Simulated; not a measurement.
A structure of AlN 3C slid on a glide plane (in a parent form that need not be the stable one) off equilibrium:

```xyz
12
Lattice="3.1135 0.0000 0.0000 -1.5567 2.6963 0.0000 0.0000 0.7190 15.2528" Properties=species:S:1:pos:R:3 pbc="T T T"
Al     0.0000     0.0000     0.0000
N      0.0000     0.0000     1.9066
Al     0.0000     1.7976     2.5421
N      0.0000     1.7976     4.4487
Al     0.0000     3.5951     5.0843
N      0.0000     3.5951     6.9909
Al     0.0000     0.0000     7.6264
N      0.0000     0.0000     9.5330
Al     0.0000     1.7976    10.1686
N      0.0000     1.7976    12.0752
Al     0.0000     3.5951    12.7107
N      0.0000     3.5951    14.6173
```

Level of theory: PBE (plane waves to 420 eV, PAW). No spin–orbit coupling. Its k-point mesh 9×9×2, Fermi–Dirac width 0.01 eV.

**Question.** What forces act on the atoms (eV/Å, in the order given)?

**Answer.** 
```
atom     Fx      Fy      Fz
----  -----  ------  ------
Al1   0.000  -1.192   2.793
N2    0.000  -0.053   0.026
Al3   0.000   0.058  -0.100
N4    0.000  -0.015   0.004
Al5   0.000   0.000  -0.004
N6    0.000  -0.001   0.004
Al7   0.000   0.000  -0.004
N8    0.000  -0.001   0.004
Al9   0.000  -0.007  -0.004
N10   0.000  -0.034   0.011
Al11  0.000   0.039   0.038
N12   0.000   1.204  -2.769
```
